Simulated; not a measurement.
We consider B2O3 (model structure, started from the beta Ga2O3 type, C2/m, No. 12, 10 atoms in the cell), described by r²SCAN (plane waves, PAW).

Settings: plane-wave cutoff 560 eV, 14×14×8 k mesh (along the axes of the cell as run), Fermi–Dirac smearing 0.01 eV, scalar-relativistic PAW data made under PBE.

Cell (relaxed at this level):

```
B2O3
1.0
    6.33882    -1.19567     0.36996
    6.33882     1.19567     0.36996
   -1.09752     0.00000     4.54436
B O
4 6
Direct
  0.07901   0.07901   0.78788
  0.92099   0.92099   0.21212
  0.61301   0.61301   0.30331
  0.38699   0.38699   0.69669
  0.13787   0.13787   0.09020
  0.86213   0.86213   0.90980
  0.13845   0.13845   0.54412
  0.86155   0.86155   0.45588
  0.48942   0.48942   0.24516
  0.51058   0.51058   0.75484
```

Q: Give the computed band gap and Γ–Γ gap.

A: 
- band gap: 6.84 eV (on the SCF k mesh)
- Γ–Γ gap: 7.63 eV

Note: the relaxation could raise the start's symmetry but not lower it, so the cell can be a saddle point; the cell has widely spaced layers and the level no dispersion term, so their spacing and the moduli can rest on weak binding.

The computed numbers hold no vibrational or temperature effects.

The result took roughly 20 core-minutes.

A model structure was made by putting elements into a prototype or built by hand; it is no filed structure, need not be a known phase, and can be a saddle point held by its symmetry.
